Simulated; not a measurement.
**What x(Y) = 0.25, 8 atoms, Cmmm does to ZrN**

The parent structure is ZrN in the rock salt structure (space group Fm-3m, No. 225; a = 4.595 Å).

The other end (x = 1) is YN in the rock salt structure (space group Fm-3m, No. 225): 14.76 Å³/atom, gap 0.21 eV.

Now apply this change: Y replaces 25.0 % of the Zr, ordered in a cell of 8 atoms (starting symmetry Cmmm) and fully relaxed.

All numbers come from DFT with PBE, PAW potentials and a 420 eV plane-wave cutoff, scalar-relativistic without spin-orbit coupling. k-mesh 9×9×14 (Γ-centred); smearing 0.05 eV (Fermi–Dirac), for the changed cell.

The volume per atom grows by 0.527 Å³ to 12.65 Å³ and the density drops by 0.34 g/cm³, from 7.21 g/cm³ to 6.87 g/cm³. The shortest interatomic distance drops by 0.0208 Å, from 2.297 Å to 2.277 Å and the band gap stays zero. The mixing energy amounts to 0.00 eV/atom (to 0.01 eV only: unlike meshes or grids) and the mean first-shell distances is Zr–N 2.313 Å (end compound 2.297 Å), Y–N 2.383 Å (end compound 2.453 Å).

Cost of the whole job for the changed cell (relaxation, final SCF and bands): around 6 core-minutes (rough).

These are small ordered cells, not random alloys; other orderings at the same x differ. Stability against distortions was not tested. All final runs are without spin polarisation. An odd electron count without spin: YZr3N4 and ZrN. The zero or small gap of YN can change with the level of theory.
